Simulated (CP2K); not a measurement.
## Several settings converged on Be (P-3m1, 2 atoms in the cell)

```xyz
2
Lattice="2.2786 0.0000 0.0000 -1.1393 1.9733 0.0000 0.0000 0.0000 3.5621" Properties=species:S:1:pos:R:3 pbc="T T T"
Be     0.0000     1.3155     0.9405
Be     1.1393     0.6578     2.6716
```

Base method: CP2K with PBE, GPW, DZVP-MOLOPT-SR-GTH basis, GTH-PBE potentials (GTH_POTENTIALS).

Base settings: CUTOFF = 600 Ry; REL_CUTOFF = 50 Ry; SMEAR/METHOD = FERMI_DIRAC; ELECTRONIC_TEMPERATURE = 1160.45 K; KPOINTS/SCHEME = MONKHORST-PACK 8 8 4; GAMMA_CENTERED = T; XC_FUNCTIONAL = PBE; Be/BASIS_SET = DZVP-MOLOPT-SR-GTH; Be/POTENTIAL = GTH-PBE-q4; METHOD = GPW.

**Shifted k-point meshes**

In this ladder: GAMMA_CENTERED = default.

Only quantities that move along the ladder and can be compared are tabulated.

```csv
KPOINTS/SCHEME,free energy less the last step's (meV/atom),pressure (GPa),largest difference of a force vector from the last step's (eV/Å)
MACDONALD 3 3 2 0.1666666667 0.1666666667 0,-192.28,-4.11,0.180
MACDONALD 4 4 3 0 0 0.1666666667,-64.88,-1.55,0.194
MACDONALD 6 6 3 0 0 0.1666666667,-58.80,-1.53,0.071
MACDONALD 7 7 4 0.07142857143 0.07142857143 0,-20.92,-1.32,0.038
MACDONALD 9 9 5 0.05555555556 0.05555555556 0.1,-2.46,-1.21,0.010
MACDONALD 12 12 7 0 0 0.07142857143,1.56,-1.17,0.020
MACDONALD 16 16 9 0 0 0.05555555556,0.00,-1.25,0.000
```

Coarsest KPOINTS/SCHEME that holds the forces within 0.005 eV/Å: not settled: the last two steps still differ by 0.020 eV/Å, over half the tolerance, so the ladder does not show it.

Coarsest KPOINTS/SCHEME that holds the free energy within 5 meV/atom of the last step, with all finer ones: MACDONALD 9 9 5 0.05555555556 0.05555555556 0.1; the step before is off by 21 meV/atom.

Coarsest KPOINTS/SCHEME that holds the pressure within 0.2 GPa of the last step, with all finer ones: MACDONALD 7 7 4 0.07142857143 0.07142857143 0; the step before is off by 0.28 GPa.

Two neighbours can agree and both be off: MACDONALD 4 4 3 0 0 0.1666666667 and MACDONALD 6 6 3 0 0 0.1666666667 differ by 0.02 GPa in the pressure, yet lie about 0.28 GPa from the last step.

**The k-point mesh at a smearing width of 0.3 eV**

In this ladder: ELECTRONIC_TEMPERATURE = 3481.36 K.

Only quantities that move along the ladder and can be compared are tabulated.

| KPOINTS/SCHEME | free energy less the last step's (meV/atom) | pressure (GPa) | largest difference of a force vector from the last step's (eV/Å) |
|---|---|---|---|
| MONKHORST-PACK 6 6 3 | 56.98 | -0.83 | 0.013 |
| MONKHORST-PACK 7 7 4 | 48.98 | -0.20 | 0.006 |
| MONKHORST-PACK 8 8 5 | 4.47 | -0.93 | 0.008 |
| MONKHORST-PACK 10 10 6 | 10.26 | -0.91 | 0.004 |
| MONKHORST-PACK 12 12 7 | -3.08 | -1.13 | 0.002 |
| MONKHORST-PACK 15 15 8 | 0.00 | -1.07 | 0.000 |

Coarsest KPOINTS/SCHEME that holds the forces within 0.01 eV/Å of the last step, with all finer ones: MONKHORST-PACK 7 7 4; the step before is off by 0.013 eV/Å.

Coarsest KPOINTS/SCHEME that holds the pressure within 0.2 GPa of the last step, with all finer ones: MONKHORST-PACK 8 8 5; the step before is off by 0.87 GPa.

Coarsest KPOINTS/SCHEME that holds the free energy within 5 meV/atom: not settled: the last two steps still differ by 3.1 meV/atom, over half the tolerance, so the ladder does not show it.

**The width of Methfessel-Paxton smearing**

In this ladder: SMEAR/METHOD = METHFESSEL_PAXTON; ELECTRONIC_TEMPERATURE = default; KPOINTS/SCHEME = MONKHORST-PACK 13 13 7; GAMMA_CENTERED = default.

Narrow widths need finer meshes than wide ones, so the last steps can hold mesh noise.

Only quantities that move along the ladder and can be compared are tabulated; pressure and forces are left out, as mesh noise rules them at narrow widths.

```csv
SIGMA,free energy less the last step's (meV/atom)
1 eV,3.21
0.5 eV,-0.11
0.3 eV,-0.40
0.1 eV,0.00
```

Widest SIGMA that holds the free energy within 2 meV/atom of the last step, with all finer ones: 0.5 eV; the step before is off by 3.2 meV/atom.

On the base run: the starting cell has typed, rounded lattice constants, without a prior relaxation at this level. Its lattice was rescaled by up to half a per cent. One atom was moved a little off its site on purpose. Values carry the incompleteness of an atom-centred basis. Without a gap this mesh is coarse (it stands for a supercell whose shortest vector is 14 Å).

Left out of this page: 2 runs of the series outside the window shown, repeating another row's setting, or not comparable.
